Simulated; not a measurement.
## SiC (model structure, started from the rocksalt type, Fm-3m, No. 225, 2 atoms in the cell): bulk modulus by level of theory

No measured value is used here.

```
level (code)     value (GPa)  cell (Å³/atom)
---------------  -----------  --------------
LDA             267            8.04
PBEsol          256            8.21
r²SCAN          268            8.16
```

LDA, PBEsol, r²SCAN: the bulk modulus is −V dP/dV from two relaxed cells at ±2 % in volume. Each level is taken at its own relaxed cell. Cutoffs differ between the levels. The program's density-functional and Hartree–Fock values are scalar-relativistic unless marked +SOC, with PAW data made under PBE.

A model structure was made by putting elements into a prototype or built by hand; it is no filed structure, need not be a known phase, and can be a saddle point held by its symmetry.

The program is an electronic-structure code.
